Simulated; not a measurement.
Mg-slab (1×1) on GaN-ML (1×1), started at antiparallel, no shift (facing Mg atop N, held by symmetry; GaN-ML a predicted or substrate-bound sheet, here free; layers strained to one cell); the local minimum reached from a spacing of 3.1 Å, and another start can end elsewhere

Level of theory: PBE+D3(BJ) (plane waves to 420 eV, PAW). No spin–orbit coupling. Its k-point mesh 15×15×1, Fermi–Dirac width 0.05 eV. A dipole correction is on.

gap between facing atomic planes: 2.39 Å
step of the vacuum level across the stack (top less bottom): +0.40 eV
in-plane strain of Mg-slab against the same thin slab relaxed alone: +3.8 %
interaction energy of the frozen layers: -53.8 meV/Å²
interaction energy without the D3 term at this geometry: -24.6 meV/Å²
work functions of the lower and upper faces: 3.34 and 3.74 eV
estimate of the barrier from a rigid shift of the sheet's edges: withheld, since binding this strong or this close can mix the sheet's bands with the metal's
work function of the free Mg-slab face: 3.77 eV
electron barrier by the Schottky–Mott rule, from the layers frozen as in the stack: 0.90 eV

```
CELL_PARAMETERS angstrom
      3.20705     0.00000     0.00000
     -1.60352     2.77738     0.00000
      0.00000     0.00000    28.78000
ATOMIC_POSITIONS crystal
  Ga 0.33333 0.66667 0.33088
  N  0.66667 0.33333 0.32763
  Mg 0.66667 0.33333 0.41398
  Mg 0.33333 0.66667 0.50129
  Mg 0.66667 0.33333 0.58880
  Mg 0.33333 0.66667 0.67828
```
